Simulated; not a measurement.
A self-consistent single point of the (001) slab of SrO (cut from a parent of space group no. 225; 8 atoms in the cell) with the unnamed code.

Method: PBE, PAW files (plane waves; the unnamed code).

```xyz
8
Lattice="3.6540 0.0000 0.0000 -3.6540 3.6540 0.0000 0.0000 0.0000 23.7514" Properties=species:S:1:pos:R:3 pbc="T T T"
O      0.0108    -0.0622    10.5755
O      1.8083     1.8275     7.9611
O     -0.0587    -0.0944    15.7113
O      1.7834     1.7593    13.1686
Sr     1.8842     1.8753    10.5839
Sr     0.0531     0.0612     8.0835
Sr     1.8499     1.8708    15.7476
Sr    -0.0230     0.0704    13.1741
```

Reference input (self-consistent single point, DFT, PBE, plane waves, PAW files): kpoints.mp_grid.grid = 10 7 1; hamiltonian.xc = pbe; hamiltonian.pseudopotentials = {kind: paw} (an earlier, softer set of the program's PAW files); scf.occupations.method = methfessel_paxton; scf.occupations.width = 0.272 eV. This run's input differs from it in these lines:

```diff
@@ -26,2 +26,4 @@
     width: 0.272
+  convergence:
+    dr2_threshold: 1.0e-01 eV
 output:
```

Output (repeated stretches shortened):

```
SCF iter   1: F=—  HF=-16468.344866 eV  |F-HF|=—  |Δ(HF+E_count)|=         —  Δρ=9.72e-2  dr2=3.97e1  ethr=3.10e-3  ⟨swp⟩=15.4  Hψ=11177  notcnv=0
all-band conjugate gradients solve this SCF's bands
preconditioner: auto → Resta (q_TF=auto, 2.090 Å⁻¹)
SCF iter   2: F=—  HF=-16459.999104 eV  |F-HF|=—  |Δ(HF+E_count)|=    8.35e0  S|Δr|=    0.00e0  Δρ=7.56e-2  dr2=1.14e1  ethr=3.10e-3  ⟨swp⟩=4.6  Hψ=3986  notcnv=0  defer=119
   [... lines left out ...]
SCF iter   5: F=—  HF=-16457.630063 eV  |F-HF|=—  |Δ(HF+E_count)|=   1.47e-1  S|Δr|=    0.00e0  Δρ=4.69e-3  dr2=9.51e-2  ethr=1.35e-3  ⟨swp⟩=4.5  Hψ=2829  notcnv=0  defer=110
SCF iter   6: F=-16457.606915 eV  HF=-16457.611102 eV  |F-HF|=4.19e-3  |Δ(HF+E_count)|=   1.90e-2  S|Δr|=    0.00e0  Δρ=1.45e-3  dr2=8.53e-3  ethr=1.49e-4  ⟨swp⟩=23.7  Hψ=15428  notcnv=0
solved again in the potential of the output density, not every published eigenvalue holds within its bar: 1422 eigenvalues moved, the lowest at band 0 …
SCF 1 converged in 6 iterations: F = -16457.606915 eV  dr2 = 8.53e-3
Stability not checked (fill_not_monotonic)
Free energy (F): -16457.606915 eV
Internal energy: -16457.606915 eV  (E = F + TS)
E sigma→0 (E₀):  -16457.606915 eV
Entropy (-TS):   0.000000 eV (0.000 meV/atom)
Fermi energy:    2.618006 eV
--- Forces (eV/Å), atoms counted from 1 ---
  atom   1  O      0.07149754     0.27453348     0.08862290
  atom   2  O      0.12563303     0.08038115     0.95428143
  atom   3  O      0.15791061     0.26060758    -0.22203839
  atom   4  O      0.10857127     0.31115426     0.18744474
   [... lines left out ...]
  atom   8  Sr     0.06242930    -0.34398264     0.03608138
--- Stress (GPa, compression-positive) ---
       -0.458187       0.253960       0.043851
        0.253960      -0.497604       0.077516
        0.043848       0.077508       0.070925
  P = ⅓ Tr σ = -0.2950 GPa (-2.950 kbar)
  The stress holds the Pulay correction. Without it, at fixed plane waves, as pw.x and ABINIT print it: P = -0.3871 GPa
```

The run converged in 6 iterations. Against the reference run the free energy stays essentially unchanged (within 1 meV/atom), the largest force goes from 1.016 to 1.029 eV/Å and the gap on the mesh goes from 2.063 to 2.152 eV.

The starting cell comes from a database of computed structures (which also holds hypothetical and non-ambient phases and stackings), without a prior relaxation at this level. The slab is cut from that crystal, and its faces are unrelaxed. Its atoms were displaced at random. Spin polarisation is off, though cut faces can carry moments; a gap of a slab can lie between surface states. Forces in this geometry exceed 1 eV/Å.

Cost on one core of a shared machine: roughly 80 s.

Keys are those of the unnamed code.
